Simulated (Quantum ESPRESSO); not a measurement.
Checking a run of Quantum ESPRESSO on BaH4O3 (Pmc2_1, 16 atoms in the cell). The aim is a self-consistent single point with DFT, PBEsol, plane waves, GBRV 1.5 ultrasoft (PBESOL) pseudopotentials.

Cell that was meant: a = 3.8852 Å, b = 6.2079 Å, c = 6.8138 Å, α = 90.00°, β = 90.00°, γ = 90.00°.

Part of the input:

```fortran
 celldm(3) = 1.753802163929
 nat = 16
 ntyp = 3
 ecutwfc = 20
 ecutrho = 100
 occupations = 'smearing'
 smearing = 'fd'
 degauss = 0.00147
```

Output, abridged:

```
     G-vector sticks info
     --------------------
     sticks:   dense  smooth     PW     G-vecs:    dense   smooth      PW
   [... lines left out ...]
        k(   10) = (   0.4000000   0.0000000   0.1900632), wk =   0.1777778
        k(   11) = (   0.4000000   0.2086143   0.0000000), wk =   0.1777778
        k(   12) = (   0.4000000   0.2086143   0.1900632), wk =   0.3555556

     Dense  grid:    18751 G-vectors     FFT dimensions: (  24,  40,  48)

     Smooth grid:    13409 G-vectors     FFT dimensions: (  24,  36,  40)

     Initial potential from superposition of free atoms

     starting charge      63.9723, renormalised to      64.0000

     negative rho (up, down):  1.897E-01 0.000E+00
     Self-consistent Calculation

     iteration #  1     ecut=    20.00 Ry     beta= 0.40

     negative rho (up, down):  1.877E-01 0.000E+00

     total energy              =    -342.24154754 Ry
     estimated scf accuracy    <       1.50471180 Ry

     iteration #  2     ecut=    20.00 Ry     beta= 0.40

     negative rho (up, down):  1.861E-01 0.000E+00

     total energy              =    -342.49561064 Ry
     estimated scf accuracy    <       0.16071536 Ry

     iteration #  3     ecut=    20.00 Ry     beta= 0.40

     negative rho (up, down):  1.835E-01 0.000E+00

     total energy              =    -342.49008824 Ry
     estimated scf accuracy    <       0.04829128 Ry

   [... 8 blocks of this kind left out ...]

     iteration # 12     ecut=    20.00 Ry     beta= 0.40

     negative rho (up, down):  1.822E-01 0.000E+00

     total energy              =    -342.49224404 Ry
     estimated scf accuracy    <          2.2E-10 Ry

     iteration # 13     ecut=    20.00 Ry     beta= 0.40

     negative rho (up, down):  1.822E-01 0.000E+00
     End of self-consistent calculation

     the Fermi energy is     6.0510 ev

!    total energy              =    -342.49224407 Ry
     estimated scf accuracy    <          2.1E-11 Ry
     smearing contrib. (-TS)   =       0.00000000 Ry
     internal energy E=F+TS    =    -342.49224407 Ry

     convergence has been achieved in  13 iterations

     negative rho (up, down):  1.822E-01 0.000E+00

     Forces acting on atoms (cartesian axes, Ry/au):

     atom    1 type  1   force =     0.00000000   -0.00104641   -0.00004701
     atom    2 type  1   force =     0.00000000    0.00104641   -0.00004701
     atom    3 type  2   force =     0.00000000   -0.04546136    0.02852548
     atom    4 type  2   force =     0.00000000    0.04546136    0.02852548
   [... lines left out ...]
     Total force =     0.203878     Total SCF correction =     0.000006
   [... lines left out ...]

     negative rho (up, down):  1.822E-01 0.000E+00
          total   stress  (Ry/bohr**3)                   (kbar)     P=     -621.57
  -0.00428117   0.00000000   0.00000000         -629.78        0.00        0.00
   0.00000000  -0.00425837   0.00000000            0.00     -626.43        0.00
   0.00000000   0.00000000  -0.00413649            0.00        0.00     -608.50

   JOB DONE.
```

Is this run sound? If not, what is wrong?

The run is not sound. The plane-wave cutoff is too low: ecutwfc = 20 is read as 20 Ry, where 40 Ry (20 Ha) was meant. The log alone can't prove why, but the likely cause is an energy typed in the wrong unit. A bare number is read in the key's own unit, and eV, Ry (13.6 eV) and Ha (27.2 eV) lie far apart, so the setting ends up far from the one that was meant. To fix it, convert the value to the unit that the key expects. The run converged in 13 iterations without an error; against the sound input the free energy goes up by 1.16 eV/atom, the pressure goes from 4.23 to -62.16 GPa, the largest force goes from 1.719 to 1.524 eV/Å and the gap on the mesh goes from 4.444 to 4.335 eV.

The sound input it was made from differs as follows (other fixes are possible):
```diff
- ecutwfc = 20
- ecutrho = 100
+ ecutwfc = 40
+ ecutrho = 200
```

With that input, the run converged in 13 iterations: free energy E − TS -4678.3960 eV; top of the valence band (on the code's own zero) 3.85 eV; gap on the k-point mesh 4.44 eV; pressure 4.23 GPa; largest force (vector length) 1.719 eV/Å (DFT, PBEsol, plane waves, GBRV 1.5 ultrasoft (PBESOL) pseudopotentials).

On the sound input: the starting cell comes from a database of computed structures (which also holds hypothetical and non-ambient phases and stackings), without a prior relaxation at this level. Its lattice was rescaled by a random factor within 2.5 % of one. With a pressure of about 4 GPa the cell is away from its equilibrium volume at this level. Forces in this geometry exceed 1 eV/Å.
